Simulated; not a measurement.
## PdIn: energy against volume

PdIn (CsCl type, Pm-3m, 17.132 Å³/atom and stress up to 0.01 GPa in the relaxed cell, cube axes along x, y and z) under an equal strain ε along all three axes. PBEsol in a plane-wave DFT program (PAW, default set), 420 eV, 18×18×18 Γ-centred mesh, Fermi-Dirac smearing 0.10 eV; ions are relaxed, or left where forces stay under 0.02 eV/Å, within the symmetry of each cell.

Here V stands for volume and E for E less E0.

| volume (Å³/atom) | E less E0 (meV/atom) | pressure (GPa) |
|---|---|---|
| 15.6362 | ? | ? |
| 16.1248 | 28.14 | 9.75 |
| 16.3728 | 15.33 | 6.99 |
| 16.6234 | 6.54 | 4.45 |
| 16.8766 | 1.51 | 2.13 |
| 17.1323 | 0.00 | 0.00 |
| 17.3906 | 1.75 | -1.94 |
| 17.6514 | 6.53 | -3.71 |
| 17.9149 | 14.12 | -5.32 |
| 18.1809 | 24.31 | -6.79 |

The 9 complete rows are fitted with the third-order Birch-Murnaghan form, a cubic in V^(-2/3), E against V. With u = V^(-2/3) - 0.151, the rows have u = 0.005676, 0.004090, 0.002528, 0.000988, -0.000528, -0.002021, -0.003493, -0.004943, -0.006371. Least squares gives E = 0.149 + 660.3·u + 727323·u² + 4454770·u³. Residuals (row less fit): -0.004, 0.009, 0.002, -0.006, -0.002, 0.002, 0.003, 0.002, -0.002; standard error 0.006 (degrees of freedom: 5). Its minimum lies at u = -0.000456, so V0 = (0.150544)^(-3/2) = 17.12. There d²E/du² = 1442000 and d³E/du³ = 2.673e7, so B0 = (4/9) × 17.12^(-7/3) × 1442000 × 0.160218 = 136 GPa (the last factor turns the table's units into GPa), and B0' = 4 + (2/3) × 0.150544 × (2.673e7)/1442000 = 5.9. B0' rests on the cubic coefficient alone and has a standard error of 0.1 from these residuals.

Predict the withheld E at V = 15.6362 from the fit, and compare with the calculation.

u = 0.008924, so E = 0.149 + 660.3 × 0.008924 + 727323 × 0.008924² + 4454770 × 0.008924³ = 67.130 meV/atom. The calculation gives 66.92 meV/atom, 0.210 meV/atom below the prediction (0.3 % of the calculated value). The row lies outside the fitted rows, so this is an extrapolation. The scatter of the fitted rows lies at the last printed digit.

In a metal these values are sensitive to mesh and smearing; energies are taken to zero smearing, stresses follow the free energy. The runs aren't spin-polarised. Other structures, which can take over under pressure, weren't tried. The same form fitted to the pressure column gives B0' = 5.7; series where the two differ by over 0.4 aren't shown. Rows are the converged runs of the series near zero and its far end, less any whose ions stayed unrelaxed beside relaxed ones; series whose fitted rows scatter by over a few per cent of the range, as at a crossing or softening among them, aren't shown in this form.
